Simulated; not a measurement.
BaZrO$_{3}$ (Pm-3m), the program with PBEsol, rigid bands: band gap 3.17 eV, N_c = 4.41e19 cm⁻³ and N_v = 4.41e20 cm⁻³ at 300 K, conductivity masses of 0.534 mₑ (electrons) and 1.99 mₑ (holes). Take k_BT = 0.02585 eV.

Problem. What thermal injection velocity √(2k_BT/πm) limits a ballistic channel?

Solution. 7.36e6 cm/s for electrons and 3.81e6 cm/s for holes, a ratio of √(m_h/m_e) = 1.93, for dilute carriers.

Problem. A film of it is 2 nm thick. Estimate the confinement energies in an infinite well.

Solution. ħ²π²/(2m t²) = 0.376 eV·nm²/(m/mₑ × t²) gives 176 meV for electrons and 47.2 meV for holes, so the gap would widen to about 3.39 eV. Finite barriers and nonparabolic bands lower this, and with several valleys or bands the heaviest mass along the normal sets the lowest level, not this average.

Problem. Find the intrinsic carrier density and the intrinsic Fermi level.

Solution. n_i = √(N_c N_v) exp(−E_g/2k_BT) = 1.39e20 × exp(−61.31) = 3.3e-7 cm⁻³. The level lies (k_BT/2) ln(N_v/N_c) = 30 meV from mid-gap (positive towards the conduction band). Each 0.1 eV added to the gap lowers n_i by a factor of 6.9.

Rigid, parabolic bands with the computed gap; masses take one relaxation time for all states. Spin-orbit coupling is left out; where it splits the top of the valence band, N_v and the p-type Seebeck coefficient come out somewhat high without it.
